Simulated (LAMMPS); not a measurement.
System: Cu (fcc), 256 atoms, at 810 K and 0 GPa, heated as the crystal.

Level of theory: classical MD, pair style bop, file AlCu.bop.table; code LAMMPS.

| Property | Result |
|---|---|
| state found | crystal; no diffusion seen in 15 ps |
| density | 8.8168 ± 0.0006 g/cm³ |
| volume per atom | 11.9682 ± 0.0007 Å³ |
| enthalpy per atom | -3.2587 ± 0.0008 eV |
| first peak of g(r) | 2.55 Å, height 4.8 |
| coordination number | 12.0 (counted to 3.10 Å) |
| most common Cu-Cu-Cu angle | in the 3° bin centred on 58.5° (mean of all 97°) |
| mean frequency of the velocity spectrum | 5.2 THz |
| cost | around 5 core-minutes (rough) |

Potential: file AlCu.bop.table of the LAMMPS distribution; its header cites Zhou, Ward, and Foster, Phys. Chem. Chem. Phys., under consideration.

States go by the mean squared displacement: a species diffuses where it passes 1.5 Å², still rises and gives D over 1e-6 cm²/s; a crystal has left its structure where atoms lie 0.35 Å off their sites on average or a cubic box changes its shape by 3 %.

Uncertainties are statistical and leave out the potential's own error.

Velocity spectrum, resolved to 0.5 THz: a 256-atom cell holds few wavevectors, so the row of separate peaks and the nearly empty low end largely reflect the cell's size, not the spectrum of bulk copper.

```
frequency (THz)  spectral density (1/THz)
---------------  ------------------------
0.05600                            0.0001
0.2795                             0.0000
0.5030                             0.0005
0.7270                             0.0004
0.9500                             0.0053
1.174                              0.0217
1.397                              0.0350
1.621                              0.0456
1.845                              0.0648
2.069                              0.0621
2.292                              0.0471
2.516                              0.0927
2.739                              0.1835
2.963                              0.2169
3.186                              0.1751
3.410                              0.1323
3.634                              0.1396
3.857                              0.1946
4.081                              0.2485
4.304                              0.2415
4.528                              0.1780
4.752                              0.1221
4.975                              0.1250
5.199                              0.1636
5.422                              0.1675
5.646                              0.1259
5.870                              0.0858
6.094                              0.0763
6.317                              0.0971
6.541                              0.1120
6.764                              0.0967
6.988                              0.0988
7.212                              0.1383
7.435                              0.1644
7.659                              0.1697
7.882                              0.1747
8.106                              0.1578
8.329                              0.1151
8.553                              0.0738
8.777                              0.0445
9.000                              0.0238
9.224                              0.0123
9.447                              0.0079
9.671                              0.0057
9.895                              0.0042
10.12                              0.0034
10.34                              0.0028
10.57                              0.0025
10.79                              0.0022
11.01                              0.0018
```
